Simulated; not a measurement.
Functionals compared on Cl on the 1x1 (01-12) surface of corundum (cut with top plane 2 O), one in a 1x1 cell, started at the site 'hollow O', in the program (plane waves, PAW). The structure was relaxed with PBE; the other rows are single points on it, each with its references at the same level. Cutoff 420 eV (500 eV for r2SCAN). The points keep PBE's geometry, so the relaxation of a polaron and the settling of charge on one site are left out.

Host crystal: corundum, with a band gap (PBE, scalar-relativistic without spin-orbit coupling).

Model: 31-atom slab, 9.1 Å thick at the start under the adsorbate (thin: gaps and levels are the slab's own), 4x4x1 mesh, Fermi-Dirac 0.01 eV, dipole correction, 14 atoms held, the rest relaxed; no symmetry held; spin-polarised, ending with about 1.0 μB a cell; orders that need a larger cell were not tried, no spin-orbit, no U, no dispersion correction. At the end it is bonded to Al. In PBE it is, or lies within 0.03 eV of, the lowest of the starts that converged. These notes are the PBE run's. RPBE: The program's check for a lower electronic state was not made. r2SCAN: The program's check for a lower electronic state was not made. Adsorption energies are against ½ Cl2(g). A negative adsorption energy means that the adsorbate is more stable on the surface than in its reference.

| functional | adsorption energy (eV) | gap of the slab on its k-mesh (eV) | highest filled level below the top vacuum level (eV) | magnetic moment of the cell (μB) | rough cost of the single point |
|---|---|---|---|---|---|
| PBE | 0.06 | 0.19 | 7.46 | 1.00 | – |
| RPBE | ? | ? | ? | 1.00 | very roughly 3 core-minutes |
| r2SCAN | -0.07 | 0.38 | 7.70 | 1.00 | about 6 core-minutes (a rough figure) |

Complete the blanks.


- RPBE, adsorption energy (eV): 0.16
- RPBE, gap of the slab on its k-mesh (eV): 0.20
- RPBE, highest filled level below the top vacuum level (eV): 7.38

The program is an electronic-structure code.
